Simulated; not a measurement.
We look at the energy of the reaction between neutral defects in KCl (rock salt, Fm-3m). Reaction: cell B → cell A + 1/2 Cl2 (gas). The sign is products less reactants.

Cell A: a supercell of 64 sites of KCl (rock salt, Fm-3m) with two empty Cl sites amid 6 K; the closest two of these centres are 4.5 Å apart; spin state with PBE: net moment 0.0 μB a cell, from local moments that cancel (an open-shell, broken-symmetry singlet, not a closed shell), k-point mesh 2×2×2.
```
CELL_PARAMETERS angstrom
     12.76293     0.00000     0.00000
      0.00000    12.76293     0.00000
      0.00000     0.00000    12.76293
ATOMIC_POSITIONS crystal
  K  0.00363 0.00023 0.99643
  Cl 0.25103 0.00041 0.00027
  K  0.99741 0.25390 0.24827
  Cl 0.24784 0.24955 0.25008
  K  0.25398 0.00054 0.24991
  K  0.25061 0.25091 0.99992
  Cl 0.00164 0.25165 0.99846
  K  0.99946 0.00065 0.50411
  Cl 0.24866 0.00015 0.49881
  K  0.00033 0.25069 0.74945
  Cl 0.25056 0.24990 0.74972
  K  0.25071 0.00010 0.74928
  Cl 0.99971 0.00022 0.74922
  K  0.24922 0.25058 0.49988
  Cl 0.99935 0.24948 0.49864
  K  0.00130 0.50045 0.99881
  Cl 0.25107 0.50037 0.99988
  K  0.99761 0.74634 0.24803
  Cl 0.24795 0.75161 0.24993
  K  0.24913 0.50047 0.24991
  Cl 0.99891 0.50072 0.24952
  K  0.25078 0.74980 0.99983
  Cl 0.00154 0.74905 0.99860
  K  0.99931 0.50045 0.49965
  Cl 0.24906 0.50033 0.50008
  K  0.00030 0.74955 0.74921
  Cl 0.25029 0.75070 0.74983
  K  0.25031 0.50012 0.74985
  Cl 0.00021 0.50019 0.74908
  K  0.24924 0.75006 0.49969
  Cl 0.99928 0.75167 0.49835
  K  0.49599 0.00049 0.00062
  K  0.49898 0.25093 0.25066
  Cl 0.74815 0.25163 0.25188
  K  0.74600 0.00018 0.25385
  Cl 0.49923 0.00029 0.25009
  K  0.75210 0.25363 0.00234
  Cl 0.50148 0.24969 0.00058
  K  0.49913 0.00029 0.50090
  Cl 0.74991 0.00017 0.50095
  K  0.50020 0.25023 0.75072
  Cl 0.75004 0.24939 0.75194
  K  0.75012 0.00004 0.74602
  Cl 0.50129 0.00008 0.75171
  K  0.74923 0.25094 0.50099
  Cl 0.49923 0.24994 0.50052
  K  0.50056 0.50018 0.00050
  Cl 0.75065 0.50008 0.00089
  K  0.49890 0.74984 0.25065
  Cl 0.74819 0.74915 0.25193
  K  0.74804 0.50054 0.25153
  Cl 0.49841 0.50033 0.25072
  K  0.75181 0.74652 0.00215
  Cl 0.50138 0.75117 0.00077
  K  0.49939 0.50031 0.50047
  Cl 0.74968 0.50039 0.50124
  K  0.50015 0.74994 0.75081
  Cl 0.75016 0.75111 0.75200
  K  0.75014 0.50008 0.75052
  Cl 0.50046 0.50016 0.75035
  K  0.74933 0.74971 0.50100
  Cl 0.49947 0.75051 0.50075
```

Cell B: a supercell of 64 sites of KCl (rock salt, Fm-3m) with one empty Cl site amid 6 K; an odd number of electrons; spin state with PBE: net moment 1.0 μB a cell, k-point mesh 2×2×2.
```yaml
crystal:
  lattice:
    - [12.76293, 0.00000, 0.00000]
    - [0.00000, 12.76293, 0.00000]
    - [0.00000, 0.00000, 12.76293]
  atoms:
    - { symbol: K, position: [0.00368, 0.00000, 0.00000] }
    - { symbol: Cl, position: [0.25000, 0.00000, 0.00000] }
    - { symbol: K, position: [0.99997, 0.24997, 0.24997] }
    - { symbol: Cl, position: [0.25000, 0.24996, 0.24996] }
    - { symbol: K, position: [0.25000, 0.00000, 0.25056] }
    - { symbol: Cl, position: [0.99978, 0.00000, 0.24978] }
    - { symbol: K, position: [0.25000, 0.25056, 0.00000] }
    - { symbol: Cl, position: [0.99978, 0.24978, 0.00000] }
    - { symbol: K, position: [0.00056, 0.00000, 0.50000] }
    - { symbol: Cl, position: [0.25000, 0.00000, 0.50000] }
    - { symbol: K, position: [0.99997, 0.24997, 0.75003] }
    - { symbol: Cl, position: [0.25000, 0.24996, 0.75004] }
    - { symbol: K, position: [0.25000, 0.00000, 0.74944] }
    - { symbol: Cl, position: [0.99978, 0.00000, 0.75022] }
    - { symbol: K, position: [0.25000, 0.25015, 0.50000] }
    - { symbol: Cl, position: [0.99996, 0.24996, 0.50000] }
    - { symbol: K, position: [0.00056, 0.50000, 0.00000] }
    - { symbol: Cl, position: [0.25000, 0.50000, 0.00000] }
    - { symbol: K, position: [0.99997, 0.75003, 0.24997] }
    - { symbol: Cl, position: [0.25000, 0.75004, 0.24996] }
    - { symbol: K, position: [0.25000, 0.50000, 0.25015] }
    - { symbol: Cl, position: [0.99996, 0.50000, 0.24996] }
    - { symbol: K, position: [0.25000, 0.74944, 0.00000] }
    - { symbol: Cl, position: [0.99978, 0.75022, 0.00000] }
    - { symbol: K, position: [0.00015, 0.50000, 0.50000] }
    - { symbol: Cl, position: [0.25000, 0.50000, 0.50000] }
    - { symbol: K, position: [0.99997, 0.75003, 0.75003] }
    - { symbol: Cl, position: [0.25000, 0.75004, 0.75004] }
    - { symbol: K, position: [0.25000, 0.50000, 0.74985] }
    - { symbol: Cl, position: [0.99996, 0.50000, 0.75004] }
    - { symbol: K, position: [0.25000, 0.74985, 0.50000] }
    - { symbol: Cl, position: [0.99996, 0.75004, 0.50000] }
    - { symbol: K, position: [0.49632, 0.00000, 0.00000] }
    - { symbol: K, position: [0.50003, 0.24997, 0.24997] }
    - { symbol: Cl, position: [0.75000, 0.24978, 0.24978] }
    - { symbol: K, position: [0.75000, 0.00000, 0.25368] }
    - { symbol: Cl, position: [0.50022, 0.00000, 0.24978] }
    - { symbol: K, position: [0.75000, 0.25368, 0.00000] }
    - { symbol: Cl, position: [0.50022, 0.24978, 0.00000] }
    - { symbol: K, position: [0.49944, 0.00000, 0.50000] }
    - { symbol: Cl, position: [0.75000, 0.00000, 0.50000] }
    - { symbol: K, position: [0.50003, 0.24997, 0.75003] }
    - { symbol: Cl, position: [0.75000, 0.24978, 0.75022] }
    - { symbol: K, position: [0.75000, 0.00000, 0.74632] }
    - { symbol: Cl, position: [0.50022, 0.00000, 0.75022] }
    - { symbol: K, position: [0.75000, 0.25056, 0.50000] }
    - { symbol: Cl, position: [0.50004, 0.24996, 0.50000] }
    - { symbol: K, position: [0.49944, 0.50000, 0.00000] }
    - { symbol: Cl, position: [0.75000, 0.50000, 0.00000] }
    - { symbol: K, position: [0.50003, 0.75003, 0.24997] }
    - { symbol: Cl, position: [0.75000, 0.75022, 0.24978] }
    - { symbol: K, position: [0.75000, 0.50000, 0.25056] }
    - { symbol: Cl, position: [0.50004, 0.50000, 0.24996] }
    - { symbol: K, position: [0.75000, 0.74632, 0.00000] }
    - { symbol: Cl, position: [0.50022, 0.75022, 0.00000] }
    - { symbol: K, position: [0.49985, 0.50000, 0.50000] }
    - { symbol: Cl, position: [0.75000, 0.50000, 0.50000] }
    - { symbol: K, position: [0.50003, 0.75003, 0.75003] }
    - { symbol: Cl, position: [0.75000, 0.75022, 0.75022] }
    - { symbol: K, position: [0.75000, 0.50000, 0.74944] }
    - { symbol: Cl, position: [0.50004, 0.50000, 0.75004] }
    - { symbol: K, position: [0.75000, 0.74944, 0.50000] }
    - { symbol: Cl, position: [0.50004, 0.75004, 0.50000] }
```

Reference: an isolated Cl2 molecule (singlet) in a box of 11 × 11 × 14 Å.

All numbers come from an electronic-structure code, plane waves with PAW, the program's default PAW set, cutoff 420 eV, 500 eV for r2SCAN. The structures are at rest with PBE, within the held lattices; other levels are single points on them. Neutral cells; Fermi-Dirac smearing of at most 0.05 eV in the solids, energies taken to zero width. The lattices are those relaxed with PBE, so at other levels the solids can be strained, which adds to the spread. Larger cells are relaxed from a start prepared with the learned potential CHGNet, on a coarser mesh till forces fall under 0.03 eV/Å, which some starts already meet. A dispersion term (D3(BJ), or D4 for r2SCAN) was computed beside these levels and is taken off wherever the name lacks it. The PAW files were made for PBE and serve at the other functionals too. Space groups of crystals are read within 0.01 Å. Static lattices, no vibrational contributions. No structure search was made; lower ones may exist. No search over spin orders was made beyond those shown. Values are for these cell sizes. Cell B has symmetry Pm-3m within 0.02 Å and got no random move, so less symmetric positions, which may lie lower, weren't tried.

Problem. What value does r2SCAN give?

Solution. 4.74 eV, for cell B → cell A + 1/2 Cl2 (gas).

Problem. What do the other levels give, and how wide is the spread?

Solution. 
| Functional | value (eV) | less r2SCAN |
|---|---|---|
| PBE | 4.31 | -0.43 |

The levels shown span 0.43 eV, from PBE (4.31) to r2SCAN (4.74).
